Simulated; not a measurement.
```
CELL_PARAMETERS angstrom
      3.66429     0.00000     0.00000
     -1.83214     3.17337     0.00000
      0.00000     0.00000    51.26000
ATOMIC_POSITIONS crystal
  S  0.66667 0.33333 0.18236
  Sn 0.00000 0.00000 0.21129
  S  0.33333 0.66667 0.24016
  S  0.00000 0.00000 0.29811
  Sn 0.33333 0.66667 0.32694
  S  0.66667 0.33333 0.35578
  S  0.33333 0.66667 0.41354
  Sn 0.66667 0.33333 0.44238
  S  0.00000 0.00000 0.47121
  S  0.66667 0.33333 0.52879
  Sn 0.00000 0.00000 0.55762
  S  0.33333 0.66667 0.58646
  S  0.00000 0.00000 0.64422
  Sn 0.33333 0.66667 0.67306
  S  0.66667 0.33333 0.70189
  S  0.33333 0.66667 0.75984
  Sn 0.66667 0.33333 0.78871
  S  0.00000 0.00000 0.81764
```

The numbers are results of PBE+D3(BJ) (plane waves to 420 eV, PAW), not measurements. Scalar-relativistic, without spin–orbit coupling. Its k-point mesh 9×9×1, Fermi–Dirac width 0.01 eV. A dipole correction is on.

Name the layers and their stacking, and give its gap.

6 layers of SnS2, started at parallel, shifted by (1/3,2/3) (SnS2 octahedral (1T); facing atoms over hollows or bridges).
The step of the vacuum level across the stack (top less bottom) is 0.00 eV and the PBE gap over the mesh and listed points off it is 1.03 eV, indirect (lowest direct gap 1.23 eV). The valence and conduction edges under the vacuum level of the lower face is 6.59 and 5.56 eV.
